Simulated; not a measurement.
Consider the following.

Host crystal: wurtzite ZnO, with a band gap (PBE, scalar-relativistic without spin-orbit coupling).

End structure of Cu on the 1x1 (10-10) surface of wurtzite ZnO (cut with top plane O + Zn), one in a 2x1 cell, started at the site 'bridge Zn-Zn (span 3.3 Å) #2':

```yaml
crystal:
  lattice:
    - [6.55898, 0.00000, 0.00000]
    - [0.00000, 5.29379, 0.00000]
    - [0.00000, 0.00000, 28.50000]
  atoms:
    - { symbol: O, position: [0.25000, 0.37743, 0.33452] }
    - { symbol: O, position: [0.75000, 0.37743, 0.33452] }
    - { symbol: Zn, position: [0.25000, 0.03125, 0.34633] }
    - { symbol: Zn, position: [0.75000, 0.03125, 0.34633] }
    - { symbol: O, position: [0.00000, 0.87215, 0.36753] }
    - { symbol: O, position: [0.50000, 0.87215, 0.36753] }
    - { symbol: Zn, position: [0.00000, 0.49479, 0.36289] }
    - { symbol: Zn, position: [0.50000, 0.49479, 0.36289] }
    - { symbol: O, position: [0.00000, 0.37176, 0.43285] }
    - { symbol: O, position: [0.50000, 0.37176, 0.43285] }
    - { symbol: Zn, position: [0.00000, 0.99599, 0.43628] }
    - { symbol: Zn, position: [0.50000, 0.99599, 0.43628] }
    - { symbol: O, position: [0.25000, 0.87015, 0.46746] }
    - { symbol: O, position: [0.75000, 0.87015, 0.46746] }
    - { symbol: Zn, position: [0.25000, 0.49048, 0.46515] }
    - { symbol: Zn, position: [0.75000, 0.49048, 0.46515] }
    - { symbol: O, position: [0.24954, 0.37036, 0.53224] }
    - { symbol: O, position: [0.74954, 0.37184, 0.53284] }
    - { symbol: Zn, position: [0.24964, 0.99195, 0.53426] }
    - { symbol: Zn, position: [0.74962, 0.99248, 0.53441] }
    - { symbol: O, position: [0.00050, 0.87181, 0.56723] }
    - { symbol: O, position: [0.49887, 0.87178, 0.56722] }
    - { symbol: Zn, position: [0.00213, 0.49404, 0.56464] }
    - { symbol: Zn, position: [0.49700, 0.49401, 0.56464] }
    - { symbol: O, position: [0.00183, 0.36987, 0.63223] }
    - { symbol: O, position: [0.49679, 0.36981, 0.63224] }
    - { symbol: Zn, position: [0.99391, 0.99060, 0.63501] }
    - { symbol: Zn, position: [0.50496, 0.99059, 0.63501] }
    - { symbol: O, position: [0.24956, 0.85853, 0.66736] }
    - { symbol: O, position: [0.74945, 0.86960, 0.66599] }
    - { symbol: Zn, position: [0.24925, 0.48625, 0.66841] }
    - { symbol: Zn, position: [0.74926, 0.52141, 0.65368] }
    - { symbol: Cu, position: [0.24992, 0.09934, 0.71611] }
```

Model: 33-atom slab, 9.4 Å thick at the start under the adsorbate (thin: gaps and levels are the slab's own), 3x4x1 mesh, Fermi-Dirac 0.01 eV, dipole correction, 16 atoms held, the rest relaxed; no symmetry held; spin-polarised, ending with about 0.8 μB a cell, a value that depends on the mesh; orders that need a larger cell were not tried, no spin-orbit, no U, no dispersion correction. The slab shows no gap over 0.04 eV on its mesh. At the end it is bonded to O + 3 Zn. In PBE it is, or lies within 0.03 eV of, the lowest of the starts that converged.

A negative adsorption energy means that the adsorbate is more stable on the surface than in its reference.

### Question
What is the computed adsorption energy against an atom of fcc Cu (PBE)?

### Answer
1.82 eV

### Question
Estimate the work function of the top face that PBE returns for this input.

### Answer
4.37 eV

### Question
What change of the step from the bottom to the top vacuum level, against the clean slab does PBE give?

### Answer
-0.64 eV
